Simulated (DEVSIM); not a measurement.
System: Ru/ZrO2/p-GaSb capacitor, at 300 K.

| layer (left to right) | material | thickness (nm) | Na (cm⁻³) |
|---|---|---|---|
| 1 | ZrO2 | 2.50 | - |
| 2 | GaSb | 8200 | 5.3e15 |

Metal gate on the left, work function 4.7 eV. Fixed charge at the semiconductor interface 4.2e11 cm⁻² (in units of +e); no interface traps.

This is a model device: material constants are rounded textbook-type values typed into the input, and sizes, dopings and lifetimes were drawn at random. Values at 300 K.

```
parameter      ZrO2    GaSb
-------------  ----  ------
gap (eV)        5.7   0.726
affinity (eV)   2.6    4.06
permittivity     25    15.7
Nc (cm⁻³)         -  2.1e17
Nv (cm⁻³)         -  1.8e19
```

Model (solved in DEVSIM): 1D Poisson equation in equilibrium, Boltzmann statistics, complete ionisation; no quantum confinement or tunnelling. Metal contacts follow the ideal Schottky-Mott rule: no Fermi-level pinning, no interface dipoles.

The gate work function was swept, all else fixed.

```tsv
gate work function (eV)	flat-band voltage (V)	threshold voltage (band bending 2φF) (V)
4.4	-0.18	0.24
4.55	-0.03	0.39
4.7	0.12	0.54
4.85	0.27	0.69
5	0.42	0.84
```

From the first row to the last the flat-band voltage goes from -0.18 to 0.42. From the first row to the last the threshold voltage (band bending 2φF) goes from 0.24 to 0.84.
